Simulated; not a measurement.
Consider this model of amorphous Hf18O35H.

```yaml
crystal:
  lattice:
    - [8.84010, 0.00000, 0.00000]
    - [0.00000, 8.84010, 0.00000]
    - [0.00000, 0.00000, 8.84010]
  atoms:
    - { symbol: Hf, position: [0.99728, 0.75511, 0.16741] }
    - { symbol: Hf, position: [0.65438, 0.85190, 0.04719] }
    - { symbol: Hf, position: [0.02609, 0.99737, 0.88809] }
    - { symbol: Hf, position: [0.35284, 0.78519, 0.82865] }
    - { symbol: Hf, position: [0.03162, 0.07052, 0.36990] }
    - { symbol: Hf, position: [0.65732, 0.91873, 0.67407] }
    - { symbol: Hf, position: [0.35229, 0.05639, 0.13387] }
    - { symbol: Hf, position: [0.70706, 0.22084, 0.00696] }
    - { symbol: Hf, position: [0.32566, 0.73203, 0.43796] }
    - { symbol: Hf, position: [0.12234, 0.51400, 0.90464] }
    - { symbol: Hf, position: [0.89010, 0.34408, 0.69224] }
    - { symbol: Hf, position: [0.05238, 0.41358, 0.27814] }
    - { symbol: Hf, position: [0.96769, 0.71584, 0.58545] }
    - { symbol: Hf, position: [0.42693, 0.40929, 0.15928] }
    - { symbol: Hf, position: [0.70426, 0.20585, 0.36502] }
    - { symbol: Hf, position: [0.35059, 0.11419, 0.49379] }
    - { symbol: Hf, position: [0.49932, 0.42846, 0.71147] }
    - { symbol: Hf, position: [0.67127, 0.58357, 0.39074] }
    - { symbol: O, position: [0.47078, 0.59461, 0.55629] }
    - { symbol: O, position: [0.88155, 0.89447, 0.02389] }
    - { symbol: O, position: [0.69031, 0.37168, 0.82552] }
    - { symbol: O, position: [0.65564, 0.03188, 0.87546] }
    - { symbol: O, position: [0.66243, 0.38401, 0.52267] }
    - { symbol: O, position: [0.88754, 0.18199, 0.52672] }
    - { symbol: O, position: [0.59195, 0.75176, 0.83847] }
    - { symbol: O, position: [0.19340, 0.70855, 0.63719] }
    - { symbol: O, position: [0.97444, 0.54162, 0.08635] }
    - { symbol: O, position: [0.43498, 0.22960, 0.30373] }
    - { symbol: O, position: [0.42144, 0.85916, 0.04598] }
    - { symbol: O, position: [0.91136, 0.90518, 0.71201] }
    - { symbol: O, position: [0.10489, 0.34918, 0.75595] }
    - { symbol: O, position: [0.26163, 0.03516, 0.87439] }
    - { symbol: O, position: [0.17317, 0.27054, 0.40761] }
    - { symbol: O, position: [0.98522, 0.84986, 0.38280] }
    - { symbol: O, position: [0.16726, 0.63438, 0.30268] }
    - { symbol: O, position: [0.91306, 0.52245, 0.43974] }
    - { symbol: O, position: [0.35915, 0.54638, 0.87107] }
    - { symbol: O, position: [0.90903, 0.19107, 0.88618] }
    - { symbol: O, position: [0.60075, 0.06541, 0.50837] }
    - { symbol: O, position: [0.46966, 0.24402, 0.00462] }
    - { symbol: O, position: [0.13725, 0.75880, 0.94188] }
    - { symbol: O, position: [0.66334, 0.38413, 0.19431] }
    - { symbol: O, position: [0.90702, 0.23631, 0.23113] }
    - { symbol: O, position: [0.38836, 0.24538, 0.67649] }
    - { symbol: O, position: [0.73070, 0.74586, 0.53743] }
    - { symbol: O, position: [0.37446, 0.92969, 0.33313] }
    - { symbol: O, position: [0.92808, 0.56994, 0.75713] }
    - { symbol: O, position: [0.75742, 0.71550, 0.20789] }
    - { symbol: O, position: [0.46915, 0.60805, 0.27274] }
    - { symbol: O, position: [0.20811, 0.38084, 0.09633] }
    - { symbol: O, position: [0.41695, 0.90023, 0.63783] }
    - { symbol: O, position: [0.64537, 0.05506, 0.17109] }
    - { symbol: O, position: [0.12262, 0.00808, 0.14367] }
    - { symbol: H, position: [0.30432, 0.11912, 0.81097] }
```

Methods: PBE, scalar-relativistic without spin-orbit coupling; r2SCAN, scalar-relativistic without spin-orbit coupling; HSE06, scalar-relativistic without spin-orbit coupling. Neutral PBE cell, which sets geometry, pressure and energy: sampling: a 2×2×2 Γ-centred mesh; Fermi-Dirac width 0.02 eV; collinear spin, started from a total moment of 1 μB. The usual formal charges leave 3 electrons over, so the level spacing at the Fermi energy parts defect or band states and needn't be the band gap. In the spin-polarised cell the level spacing at the Fermi energy can part levels of unlike spin. Exact exchange is cut at the faces of this 9 Å cell, which leaves hybrid gaps a finite-size error.

A CHGNet melt-quench gave the starting glass, which DFT then relaxed. O atoms were pushed apart under 1.9 Å during the dynamics, to hinder bonds among them. The hot cell started wider than the set density and was brought back towards it in steps. It is the lowest in DFT energy of 2 quenches. It is a model cell: composition and starting density were chosen by hand, and all elements were melted together. No dispersion term was used. Its density started from a set value of 9.07 and ended at 9.07 g/cm³. The simulated quench (nominally 500 K/ps over its main leg) is rapid and tends to freeze in more defects than a deposited or slowly cooled glass has. A cell of this size samples the disorder only roughly. The volume was held where the preparation left it. Cycles of charging lowered its energy after that relaxation.

Task: Give the pressure, the energy against reference phases and the spacing of the highest filled and lowest empty levels.

Result: 
The pressure on a 2×2×2 Γ-centred mesh comes out as 1.0 kbar and the largest force and stress component on that mesh (the relaxation ran on the zone centre alone) comes out as 0.23 eV/Å and 4.0 GPa. The energy relative to HfO2 (P2_1/c) + H2 gas + hcp Hf (lowest mix at this level among the phases computed, not always the ambient ones) is 237 meV/atom, the level spacing at the Fermi energy on a 2×2×2 Γ-centred mesh (PBE) is 0.25 eV and the level spacing at the Fermi energy at the zone centre (PBE) is 0.36 eV. The level spacing at the Fermi energy at the zone centre (r2SCAN) comes out as 0.56 eV. The level spacing at the Fermi energy at the zone centre (HSE06) is 0.98 eV and the distance between the nearest levels spread over more than a fifth of the atoms or a third of the atoms of their main element (six at least) (PBE, zone centre) comes out as 0.36 eV. The net moment is 1.00 μB.

Task: At PBE and the zone centre, how localised are the states just below and above the Fermi level (participation number: the atoms over which a state spreads)?

Result: The highest filled state is spread over 12.8 atoms' worth, largest on Hf5, with weights by element (charge in smoothed Voronoi cells) Hf 0.61, O 0.38, H 0.01. The lowest empty state is spread over 15.8 atoms' worth, largest on Hf5, with weights by element (charge in smoothed Voronoi cells) Hf 0.63, O 0.36, H 0.01.

The PBE level spacing is well above the smearing width but not far above the bands' dispersion over the mesh, so it is a value of this cell and mesh.

Cut-offs for bonds: Hf-Hf 3.34 Å, Hf-O 2.76 Å, Hf-H 2.27 Å, O-O 1.58 Å, O-H 1.16 Å, H-H 0.90 Å. Two cations that share two anions don't count as bonded, nor two that share one unless they lie closer than Hf-Hf 3.25 Å.

Added carriers, by the program with PBE, scalar-relativistic without spin-orbit coupling on the zone centre alone. Charged cells keep the cell fixed and stand in a uniform background, with no image correction, at a width of 0.01 eV; where the count is odd the moment is locked at 1 μB, unless the neutral cell bore moments. Each starts from the undistorted neutral geometry alone. PBE's self-interaction favours spread-out carriers, so it can miss traps that a hybrid finds.

Task: What happens at PBE when the cell takes an extra electron and the atoms relax?

Result: Relaxation lowers the charged cell by 0.30 eV. The largest moves are O46 0.21 Å, Hf5 0.15 Å, O34 0.15 Å, O20 0.14 Å. No bond crosses its cut-off with a change of over 0.15 Å (metal-metal contacts aside). Made neutral again at that geometry, the cell lies +0.30 eV from the neutral start.

Task: What happens at PBE when the cell takes a hole and the atoms relax?

Result: Relaxation lowers the charged cell by 0.31 eV. The largest moves are O33 0.17 Å, O46 0.16 Å, O24 0.12 Å, O36 0.11 Å. No bond crosses its cut-off with a change of over 0.15 Å (metal-metal contacts aside). Made neutral again at that geometry, the cell lies +0.19 eV from the neutral start.

Task: What happens at PBE when the cell takes two holes and the atoms relax?

Result: Relaxation lowers the charged cell by 1.12 eV. The largest moves are O46 0.43 Å, O33 0.23 Å, O35 0.19 Å, O34 0.19 Å. The neutral cell had unpaired spins already, so no single level is told as the carrier's. No bond crosses its cut-off with a change of over 0.15 Å (metal-metal contacts aside). Made neutral again at that geometry, the cell lies +0.55 eV from the neutral start.

Ahead of the cycles of charging, a PBE run started with 1 μB on atoms that lack a bond or may hold spare charge kept moments, at no lower energy.
